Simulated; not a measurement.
Reference: LaAs (Fm-3m), PBEsol, DFPT electron-phonon coupling, linearised Boltzmann equation (plane waves, PAW, scalar-relativistic); geometry: relaxed with this functional, without spin-orbit coupling.

```
LaAs
1.0
    0.00000     3.05530     3.05530
    3.05530     0.00000     3.05530
    3.05530     3.05530     0.00000
La As
1 1
Direct
  0.00000   0.00000   0.00000
  0.50000   0.50000   0.50000
```

| Quantity | Value |
|---|---|
| resistivity at 300 K | 68 μΩ·cm |

**Question.** Replace As by Bi on the same sites and relax. What happens?

**Answer.** LaBi (Fm-3m): volume per atom 28.5 to 35.2 Å³; resistivity at 300 K falls (68 μΩ·cm to 42 μΩ·cm).

**Question.** Replace As by Sb on the same sites and relax. What happens?

**Answer.** LaSb (Fm-3m): volume per atom 28.5 to 33.6 Å³; resistivity at 300 K falls (68 μΩ·cm to 41 μΩ·cm).

**Question.** Swap La for Y, keeping the structure type. How do these values move?

**Answer.** YAs (Fm-3m): volume per atom 28.5 to 23.7 Å³; resistivity at 300 K falls (68 μΩ·cm to 21 μΩ·cm).

Moves up to 17 % count as about the same. All four are semimetals, so the resistivity hangs on the small band overlap, which PBEsol tends to overestimate; harmonic phonons alone scatter; means over directions. Halving the electron mesh moves these values by up to 12 %; q meshes are mostly untested. Some of the runs warned that the eigensolver left states short of its tolerance. Spin-orbit coupling is left out.

Formula and space group known from diffraction (Crystallography Open Database), not checked to be the room-temperature form: LaAs (Fm-3m), LaBi (Fm-3m), LaSb (Fm-3m), YAs (Fm-3m). The missing spin-orbit coupling matters most for LaBi (Fm-3m).
